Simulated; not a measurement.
Related cells compared by their band gap.

Cell A: TiO2 (rutile, P4₂/mnm), 6 atoms in the cell; spin state with PBE: run without spin, k-point mesh 12×8×8 on the run's own vectors.
```
CELL_PARAMETERS angstrom
      0.00000     0.00000     2.96367
      4.64356     0.00000     0.00000
      0.00000     4.64356     0.00000
ATOMIC_POSITIONS crystal
  Ti 0.00000 0.50000 0.50000
  Ti 0.50000 0.00000 0.00000
  O  0.50000 0.69488 0.69488
  O  0.50000 0.30512 0.30512
  O  0.00000 0.80512 0.19488
  O  0.00000 0.19488 0.80512
```

Cell B: ZnO (wurtzite, P6₃mc), 4 atoms in the cell, k-point mesh 12×12×8 on the run's own vectors.
```yaml
crystal:
  lattice:
    - [3.27991, 0.00000, 0.00000]
    - [-1.63996, 2.84049, 0.00000]
    - [0.00000, 0.00000, 5.29421]
  atoms:
    - { symbol: Zn, position: [0.66667, 0.33333, 0.50062] }
    - { symbol: Zn, position: [0.33333, 0.66667, 0.00062] }
    - { symbol: O, position: [0.66667, 0.33333, 0.87969] }
    - { symbol: O, position: [0.33333, 0.66667, 0.37969] }
```

Computed with an electronic-structure code (plane waves, PAW), its PAW set soft_1, cutoff 420 eV, 500 eV for r2SCAN. The structures are at rest with PBE; other levels are single points on them. HSE06 runs on coarser k-point meshes, which give the PBE gaps of the finer ones within 0.03 eV. Neutral cells; Fermi-Dirac smearing of at most 0.05 eV in the solids, energies taken to zero width. The lattices are those relaxed with PBE, so at other levels the solids can be strained, which adds to the spread. No structure search was made; lower ones may exist. A dispersion term ran beside these levels; it doesn't touch the electrons. Gaps are highest filled to lowest empty Kohn-Sham level on the run's k-point mesh, states of defects and surfaces included; edges off the mesh make the true gap smaller, and under 0.08 eV counts as none; a gap is called direct where the least direct separation is within 0.02 eV of it.

**Question.** Give the band gap (eV) at the level PBE, cell by cell.

**Answer.** 
```json
[
 {"system": "A", "PBE": "1.86 (direct)"},
 {"system": "B", "PBE": "0.74 (direct)"}
]
```

With PBE the value of A exceeds that of B by 1.12 eV.

**Question.** Does the picture change with the functional?

**Answer.** 
```tsv
cell	r2SCAN	HSE06
A	2.19 (direct)	3.34
B	1.17 (direct)	2.42
```

With r2SCAN the value of A exceeds that of B by 1.02 eV. With HSE06 the value of A exceeds that of B by 0.92 eV.

The program is an electronic-structure code.
